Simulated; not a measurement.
Cost and result by functional for the adsorption energy of N on the 1x1 (110) surface of 3C silicon carbide (cut with top plane C + Si), one in a 2x2 cell, started at the site 'top C', in the program (plane waves, PAW). Single points on the PBE structure, on one kind of machine; costs are rough ratios of the slab run's core time (references not counted) to the cheapest single point. r2SCAN's cost holds its higher cutoff (500 against 420 eV). Differences are taken against r2SCAN for comparison alone: no measured value is at hand, so the table doesn't rank accuracy.

Set-up: 49 atoms, 7.7 Å thick at the start under the adsorbate (thin: gaps and levels are the slab's own); mesh 3x3x1; 0.01 eV smearing; dipole correction on; 24 atoms held, the rest relaxed; held to the start's symmetry, so lower structures may exist; spin-polarised, ending with about 1.0 μB a cell; orders that need a larger cell were not tried, no spin-orbit, no U, no dispersion correction. At the end it is bonded to C + 2 Si. In PBE it is, or lies within 0.03 eV of, the lowest of the starts that converged. These notes are the PBE run's. RPBE: The program's check for a lower electronic state was not made. r2SCAN: The program's check for a lower electronic state was not made. Adsorption energies are against ½ N2(g). A negative adsorption energy means that the adsorbate is more stable on the surface than in its reference.

```tsv
functional	relative cost	adsorption energy (eV)	less r2SCAN (eV)
RPBE	1	0.91	0.31
r2SCAN	2	0.61	0.00
PBE (the relaxed run's value)	–	0.72	0.11
```

The values span 0.31 eV, while the single points' costs differ by a factor of roughly 2. Differences are of unrounded values.

The program is a quantum-chemistry and plane-wave code.
